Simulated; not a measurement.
**AlAs (zinc blende type) under epitaxial strain on (111)**

In-plane vectors held, the normal and the atoms relaxed at PBE; strains carry about 0.1 % of mesh error. Materials are held in the type named, stable or not.

Levels used, each named beside its values: PBE (plane waves to 420 eV, PAW); PBE with spin-orbit coupling (plane waves to 420 eV, PAW); HSE06 (plane waves to 420 eV, PAW); HSE06 with spin-orbit coupling (plane waves to 420 eV, PAW). Geometries and values that name no level are of the first. Values not marked SOC have no spin–orbit coupling; PBE gaps are too small against experiment. HSE06 ran on meshes of its own (6×6×2); its edges and gaps are taken over the mesh and over extra points off it, mostly where PBE has its edges.

| in-plane lattice of | strain a1 (%) | strain a2 (%) | strain along the normal (%) | PBE gap (eV) | HSE06 gap (eV) | HSE06+SOC gap (eV) |
|---|---|---|---|---|---|---|
| GaP | -3.88 | -3.88 | +2.02 | 1.11 | 1.73 | – |
| AlP | -3.84 | -3.84 | +2.00 | 1.11 | 1.74 | – |
| GaAs | +0.31 | +0.31 | -0.16 | 1.49 | 2.11 | – |
| Ge | +0.60 | +0.60 | -0.28 | 1.47 | 2.10 | 2.02 |
| InP | +4.04 | +4.04 | -1.83 | 1.01 | 1.79 | 1.75 |
| InAs | +8.01 | +8.01 | -3.35 | 0.48 | 1.12 | 1.07 |
